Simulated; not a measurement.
The reference is CdTe in the zinc blende structure (space group F-43m, No. 216; a = 6.4892 Å).

The other end (x = 1) is ZnTe in the zinc blende structure (space group F-43m, No. 216): 27.90 Å³/atom, gap 1.24 eV.

Level of theory: PBEsol, PAW, 420 eV (spin-orbit coupling left out).

For the base:

| Quantity | Value |
|---|---|
| Gap character | direct at Γ |
| Electron mass | 0.055 mₑ (at Γ) |

It is then changed as follows: Zn replaces 33.3 % of the Cd, ordered in a cell of 6 atoms (starting symmetry P3m1) and fully relaxed.

Starting cell:

```
CELL_PARAMETERS angstrom
     -3.17714     0.00000    -3.17714
      3.17714    -3.17714     0.00000
     -6.35428    -6.35428     6.35428
ATOMIC_POSITIONS crystal
  Te 0.00000 0.00000 0.75000
  Te 0.33333 0.66667 0.41667
  Te 0.66667 0.33333 0.08333
  Zn 0.00000 0.00000 0.00000
  Cd 0.33333 0.66667 0.66667
  Cd 0.66667 0.33333 0.33333
```

Q: What happens to the gap character?

A: The gap character (in this cell's own zone, which can be folded) stays direct at Γ.

Q: How does this affect the mean first-shell distances?

A: The mean first-shell distances comes out as Cd–Te 2.786 Å (end compound 2.810 Å), Zn–Te 2.682 Å (end compound 2.627 Å).

Q: What does the calculation give for the electron mass after the change?

A: The electron mass goes from 0.055 mₑ (at Γ) to 0.072 mₑ along c, 0.060 mₑ across (at Γ).

Each cell is one ordered arrangement of few atoms, which overstates ordering effects compared with a random alloy. Spin-orbit coupling, missing from the scalar runs, can matter with Te. Effective masses come from finite differences of ±0.01 Å⁻¹. Whether these cells are dynamically stable was not tested. k-point labels follow each cell's own Brillouin zone.
